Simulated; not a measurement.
Consider a 16-atom cell of (Zn,Cd)Se started in the wurtzite structure, site fractions Zn 0.125, Cd 0.875, short-range order -0.14 among the nearest mixed sites of the first mixed sublattice (0 is random, a negative value favours unlike neighbours), space group Pm at the end. Its start:

```xyz
16
Lattice="8.6997 0.0000 0.0000 0.0000 7.5334 0.0001 0.0000 0.0001 7.1168" Properties=species:S:1:pos:R:3 pbc="T T T"
Cd     0.0346     2.4913     0.0256
Cd     4.3152     2.4913     0.0256
Cd     2.1749     6.3181     0.0252
Cd     6.5248     6.2766     0.0057
Zn     2.1749     1.2558     3.5622
Cd     6.5248     1.2743     3.5532
Cd     4.3168     5.0120     3.5549
Cd     0.0330     5.0120     3.5549
Se     0.1250     2.4460     2.7110
Se     4.2248     2.4460     2.7110
Se     2.1749     6.4245     2.7089
Se     6.5248     6.2640     2.6732
Se     2.1749     1.2563     6.0656
Se     6.5248     1.2672     6.2328
Se     4.3387     5.0160     6.2328
Se     0.0111     5.0159     6.2328
```

The mixing enthalpy is taken against the end members in the wurtzite type (which need not be the stable form of ZnSe), relaxed in the same cell and mesh.

The numbers are results of PBE (plane waves to 420 eV, PAW), not measurements. Spin–orbit coupling is left out; PBE gaps are too small against experiment. Its k-point mesh 3×4×4, Fermi–Dirac width 0.01 eV.

Task: Predict the alloy's volume, bond lengths, mixing enthalpy and gap.

Result: 
* **volume per atom**: 28.89 Å³
* **Cd–Se bonds (within 1.22 times the sum of covalent radii)**: 2.681 Å on average, from 2.666 to 2.709 (28)
* **Se–Zn bonds (within 1.22 times the sum of covalent radii)**: 2.507 Å on average, from 2.500 to 2.512 (4)
* **mixing enthalpy per site of the mixed sublattice**: 8 meV
* **departure of the mean lattice parameter from Vegard's line**: under 0.15 %, inside the noise of the relaxations
* **PBE gap over the mesh and listed points off it**: 0.58 eV
